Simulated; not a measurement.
**Defect calculation: Ru on the W site (Ru_W) in monolayer 1H WS2**

Level of theory: PBE, PAW (plane waves to 420 eV). A supercell of 48 sites (4×4×1 repeats of a cell of 3 atoms) was used; the energies come from a 3×3×1 Γ-centred sampling of its zone. Site at the start: the W site. A cell of this size leaves errors of a few tenths of an eV.  Spin–orbit coupling is left out, which matters for these heavy elements. Each state is the lowest found from its start.

Formation energies E_f are those of the neutral cell. Chemical conditions: S-rich (Δμ(W) = -2.52 eV, Δμ(Ru) = -1.71 eV, bounded by RuS2 (Pa-3); only phases computed here count, gases as isolated molecules at 0 K). Reference phases: Ru: hcp Ru, W: bcc W.

```
charge         moment (μB)  point group  largest move off a lattice site (Å)  E_f, S-rich (eV)  above the lowest spin state (eV)
------  ------------------  -----------  -----------------------------------  ----------------  --------------------------------
0                      0.0          C2v                                 0.30              2.05                              0.00
0       not spin-polarised          C2v                                 0.30              2.05                              0.00
```

Point groups are those of the whole cell at tolerances of 0.03 and 0.1 Å ("near" where only the looser one holds); none is given for unsettled states.

Starting moments that weren't kept: charge 0 began with 2 μB and ended with 0.0.

All states together cost about 4 core-hours (a rough figure).
